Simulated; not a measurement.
## hypothetical P6_3/mmc SiS2 with two functionals

The parent structure is SiS2 in the 2H-MoS2 type structure (space group P6_3/mmc, No. 194; a = 3.2097 Å, c = 11.7677 Å; a hypothetical phase, not in the database extracts checked; layered, stacked along the Cartesian z axis).

(Cell as relaxed with PBE-D3(BJ).)

Levels (PAW, earlier PAW set): PBE-D3(BJ) (420 eV, scalar-relativistic without spin-orbit coupling); r2SCAN+rVV10 (500 eV, no SOC).

Each level relaxes its own structure.

```csv
quantity,PBE-D3(BJ),r2SCAN+rVV10
volume per atom,17.50 Å³,18.24 Å³
lattice parameter a,3.210 Å,3.224 Å
lattice parameter c,11.768 Å,12.153 Å
band gap,zero,zero
```

PBE-D3(BJ)'s volume per atom lies 0.74 Å³ below r2SCAN+rVV10's (4.1 %); PBE-D3(BJ)'s lattice parameter a lies 0.0148 Å below r2SCAN+rVV10's (0.5 %); PBE-D3(BJ)'s lattice parameter c lies 0.3855 Å below r2SCAN+rVV10's (3.2 %); both band gaps are given as zero, but the bands differ: with PBE-D3(BJ) the valence and conduction bands overlap by 0.38 eV, while r2SCAN+rVV10 just separates them, by 0.02 eV. Neither level is exact; r2SCAN+rVV10 is the comparison here, not a measurement.

Stability against distortions was not tested. The final runs are not spin-polarised. Gaps under 0.05 eV, about the width of the smearing, are given as zero. The zero or small gap of SiS2 can change with the level of theory.
